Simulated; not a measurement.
System: A15 Cr3Si. Method: rVV10 (plane waves, PAW).

The run printed, among other lines:

```
Crystal: 8 atoms, lattice volume = 92.801 Å³
Basis set: ecut = 520 eV, 2517 PW (Γ), exchange–correlation on 72×72×72 points (8 copies of the dense FFT grid, shifted against one another)
Bands: 56, of which v1, the nominal top of the filled ones, is band 46 counted from 1 (45 counted from 0)
Symmetry: 48 space group operations
Space group: Pm-3n (ITA 223), of the structure as read, at distance tolerance 4.5e-5 Å
k-points: 84 of 1728
Functional: x = rpw86, c = pbe(β = 0.06672455060314922) + rvv10(b = 6.3, C = 0.0093)
SCF iter   1: F=—  HF=-21688.895889 eV  |F-HF|=—  |Δ(HF+E_count)|=         —  Δρ=5.65e-3  dr2=1.16e-2
SCF iter   2: F=—  HF=-21688.895308 eV  |F-HF|=—  |Δ(HF+E_count)|=   5.81e-4  Δρ=2.90e-3  dr2=2.58e-3
  ...
SCF iter   8: F=—  HF=-21688.895869 eV  |F-HF|=—  |Δ(HF+E_count)|=  6.66e-10  Δρ=1.09e-6  dr2=9.43e-10
SCF iter   9: F=-21688.895869 eV  HF=-21688.895869 eV  |F-HF|=1.46e-11  |Δ(HF+E_count)|=  1.56e-10  Δρ=1.34e-7  dr2=1.21e-11
SCF 1 converged in 9 iterations: F = -21688.895869 eV  dr2 = 1.21e-11
SCF converged after 9 iterations
Free energy (F): -21688.895869 eV
Internal energy: -21688.848787 eV  (E = F + TS)
E sigma→0 (E₀):  -21688.872328 eV
Fermi energy:    17.978187 eV
--- Forces (eV/Å), atoms counted from 1 ---
  atom   1  Cr     0.00000000     0.00000000    -0.00000000
  atom   2  Cr     0.00000000    -0.00000000     0.00000000
  atom   3  Cr    -0.00000000     0.00000000     0.00000000
  atom   4  Cr    -0.00000000    -0.00000000     0.00000000
  atom   5  Cr     0.00000000     0.00000000     0.00000000
  atom   6  Cr     0.00000000     0.00000000    -0.00000000
  atom   7  Si    -0.00000000    -0.00000000     0.00000000
  atom   8  Si    -0.00000000     0.00000000     0.00000000
--- Stress (GPa, compression-positive) ---
        0.010671       0.000000       0.000000
        0.000000       0.010671       0.000000
       -0.000000       0.000000       0.010671
  P = ⅓ Tr σ = 0.0107 GPa (0.107 kbar)
```

**Question.** Write an input file that could have produced this run (the log leaves some choices open).

**Answer.** One answer among several that fit: 
Input:
```yaml
crystal:
  lattice:
    - [4.5274282746, 0.0, 0.0]
    - [0.0, 4.5274282746, 0.0]
    - [0.0, 0.0, 4.5274282746]
  atoms:
    - { symbol: Cr, position: [0.25, 0.0, 0.5] }
    - { symbol: Cr, position: [0.5, 0.25, 0.0] }
    - { symbol: Cr, position: [0.5, 0.75, 0.0] }
    - { symbol: Cr, position: [0.75, 0.0, 0.5] }
    - { symbol: Cr, position: [0.0, 0.5, 0.75] }
    - { symbol: Cr, position: [0.0, 0.5, 0.25] }
    - { symbol: Si, position: [0.5, 0.5, 0.5] }
    - { symbol: Si, position: [0.0, 0.0, 0.0] }
basis:
  ecutwfc: 520
  ecutrho_ratio: 4
  xc_grid: 2
kpoints:
  mp_grid: { grid: [12, 12, 12] }
hamiltonian:
  xc: { exchange: rpw86, correlation: pbe }
  dispersion: rvv10
  pseudopotentials: { kind: paw }
scf:
  occupations: { method: fermi_dirac, width: 0.05 }
  convergence: { dr2_threshold: 0.0000000008 }
output:
  forces: true
  stress: true
  eigenvalues: true
```

The PAW data were made under PBE.

Computing time: about 40 core-seconds (a rough figure).

The program is an electronic-structure code.
